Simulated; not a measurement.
Subject: the formation energy of W2C (P-3m1) from the elements. Reaction: C (graphite) + 2 W (bcc) → W2C (P-3m1). Negative: the products are lower in energy. The value is per atom of the solid.

W2C (P-3m1), 3 atoms in the cell; this is a cell from a database of computed structures that this text hasn't matched to a measured one; spin state with PBE: run without spin, k-point mesh 12×12×8 on the run's own vectors.
```
CELL_PARAMETERS angstrom
      3.03696     0.00000     0.00000
     -1.51848     2.63009     0.00000
      0.00000     0.00000     4.65093
ATOMIC_POSITIONS crystal
  W  0.33333 0.66667 0.74492
  W  0.66667 0.33333 0.25508
  C  0.00000 0.00000 0.00000
```

C (graphite, P6₃/mmc), 4 atoms in the cell, k-point mesh 18×18×6 on the run's own vectors. Conventional cell: a = b = 2.4650 Å, c = 6.7419 Å, α = β = 90.00°, γ = 120.00°.

W (bcc, Im-3m), 1 atom in the cell; spin state with PBE: run without spin, k-point mesh 26×26×26 on the run's own vectors. Conventional cell: a = 3.1593 Å, b = 3.1593 Å, c = 3.1593 Å, α = 90.00°, β = 90.00°, γ = 90.00°.

Plane-wave PAW calculations with the program, its default PAW set, cutoff 420 eV. The structures are at rest with PBE+D3(BJ); other levels are single points on them. Neutral cells; Fermi-Dirac smearing of at most 0.10 eV in the solids, energies taken to zero width. The lattices are those relaxed with PBE+D3(BJ), so at other levels the solids can be strained. A dispersion term (D3(BJ), or D4 for r2SCAN) was computed beside these levels and is taken off wherever the name lacks it. Static lattices, no vibrational contributions. The runs are scalar-relativistic, without spin-orbit coupling.

What value does PBE give?

0.04 eV/atom, for C (graphite) + 2 W (bcc) → W2C (P-3m1).
